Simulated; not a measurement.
Start from a 12-atom supercell of Nb in the bcc (W type) structure (space group Im-3m, No. 229; a = 3.3027 Å) at its relaxed geometry.

All numbers come from an electronic-structure code, r2SCAN, PAW, cutoff 500 eV, no SOC.

Before the change:

| Item | Result |
|---|---|
| Pressure | 0.3 GPa |
| Mean distance from the defect site to its nearest host atoms | 2.86 Å |

Now apply this change: one Nb atom is replaced by Mo, atoms relaxed at fixed cell, starting from a slightly rattled geometry.

Problem. How does this affect the pressure?

Solution. The pressure falls by 2.36 GPa, from 0.3 GPa to -2.0 GPa.

Problem. What does the calculation give for the mean distance from the defect site to its nearest host atoms after the change?

Solution. The mean distance from the defect site to its nearest host atoms drops by 0.04 Å to 2.82 Å.

Problem. How does this affect the largest displacement of a host atom from its site in the perfect cell?

Solution. The largest displacement of a host atom from its site in the perfect cell amounts to 0.06 Å.

The cell is small, so the values are those of an ordered compound at a high defect concentration; dilute-limit values will differ. All final runs are without spin polarisation. An odd electron count without spin: Nb11Mo. The defect cell is not spin-polarised.
